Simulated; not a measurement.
Take SnS₂ in the CdI2 type structure (space group P-3m1, No. 164; a = 3.669 Å, c = 5.808 Å; layered, stacked along the Cartesian z axis) as the base. Axes: x lies along a and z along c of the hexagonal cell.

Calculations: PBE-D3(BJ), PAW, 420 eV (no SOC), earlier PAW set.

Base values:

Band gap: 1.27 eV

It is then changed as follows: strain tensor (xx, yy, zz, yz, xz, xy) = (−0.89, −2.30, +1.19, +0.90, −1.93, +0.04) %, atoms relaxed at fixed cell.

Q: Estimate the effect on the energy relative to the base and band gap.

A: The energy rises by 7.6 meV/atom; the band gap goes up by 0.04 eV, from 1.27 eV to 1.31 eV.

Whether these cells are dynamically stable was not tested.
